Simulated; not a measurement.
## V_W+Ru_W (bcc W host)

Calculation: PBE, PAW (plane waves to 420 eV). Cell and caveats: 54-site cell; 4×4×4 shifted k-points; start: the W site; W 2.76 Å away; no spin–orbit coupling; finite-size errors of tenths of an eV; the relaxation kept the symmetry of the starting site; relaxed from one start, so a lower configuration may exist.

Neighbours after relaxation, in Å: of the emptied site: W 2.72, W 2.72, W 2.72, W 2.73, W 2.73, W 2.73, W 2.73, Ru 2.77 (the shell may go on); of the Ru atom: W 2.74, W 2.75, W 2.75, W 2.75, W 2.75, W 2.75, W 2.75.

Formation energies E_f are those of the neutral cell. Chemical conditions: host crystal and elements as references (Δμ(W) = 0.00 eV, Δμ(Ru) = 0.00 eV; Ru taken from its element, since no compound that bounds it was computed at this level; only phases computed here count, gases as isolated molecules at 0 K). Reference phases: Ru: hcp Ru, W: bcc W.

The name describes the start; the neighbours show where the atoms ended.

```json
[
 {"charge": "0", "moment (μB)": "not spin-polarised", "point group": "C3v", "largest move off a lattice site (Å)": "0.04", "E_f, host crystal and elements as references (eV)": "3.52"}
]
```

Point groups are those of the whole cell at tolerances of 0.03 and 0.1 Å ("near" where only the looser one holds); none is given for unsettled states.

All states together cost very roughly 60 core-minutes.
